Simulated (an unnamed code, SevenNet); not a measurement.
For HfGeSe (P4/nmm, No. 129, 6 atoms in the cell; start mp-7917), the machine-learned potential SevenNet-l3i5 (trained on PBE and PBE+U data) gives:

```
Property              Result
-------------------  -------
lattice constant a   3.718 Å
lattice parameter c  8.275 Å
```

Problem. What does r²SCAN (plane waves, PAW; the unnamed code) give for the same quantities?

Solution. 
- lattice constant a: 3.706 Å (shrinks by 0.3 %)
- lattice parameter c: 8.227 Å (falls by 0.6 %)

Changes are worked out from the printed values.

Unless a cell is named, each level is at its own relaxed cell (SevenNet-l3i5 19.06, r²SCAN 18.83 Å³/atom).

Levels without +SOC leave out spin–orbit coupling, which shifts energies and cells of such heavy elements.

Caveats: the relaxation could not lower the start's symmetry, so the cell can be a saddle point above a distorted one (SevenNet-l3i5, r²SCAN). The unnamed code's density-functional and Hartree–Fock values are scalar-relativistic unless marked +SOC, with PAW data made under PBE.

A start named mp-… is a Materials Project structure, which need not be a measured phase.
